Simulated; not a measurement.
RuO₂ (P4_2/mnm), PBEsol, DFPT electron-phonon coupling, linearised Boltzmann equation: phonon-limited resistivity 39.5 μΩ·cm at 300 K, current-weighted mean free path 3.9 nm, Drude plasma energy 3.70 eV.

**Question.** What Drude relaxation time do resistivity and plasma energy imply?

**Answer.** ω_p = 5.62e15 s⁻¹, so τ = 1/(ε₀ ω_p² ρ) = 9.05 fs, a damping ħ/τ of 72.7 meV.

**Question.** What is the classical skin depth at 100 GHz (nonmagnetic, μ₀ = 1.257×10⁻⁶ H/m)?

**Answer.** δ = √(ρ/(π f μ₀)) = 1000 nm.

**Question.** Estimate the resistivity of a 40 nm square wire with diffuse walls from ρ ≈ ρ₀(1 + 3ℓ/4d).

**Answer.** 1 + 0.75 × 3.9/40 = 1.07, so ρ ≈ 42.4 μΩ·cm and a line 1 μm long has 265 Ω. The formula is the free-electron limit for d well above ℓ; grain boundaries add to it.

A metal at this level (no band gap). Only scattering by harmonic phonons is included (no impurities, grain boundaries, electron-electron scattering or thermal expansion). Spin-orbit coupling is left out. Halving the electron mesh (20x20x28) moves the resistivity by up to 7 % at 300 K, the mean free path by up to 6 %. Smearing 0.20 eV; phonons on a 3x3x5 q mesh, which this run doesn't test.
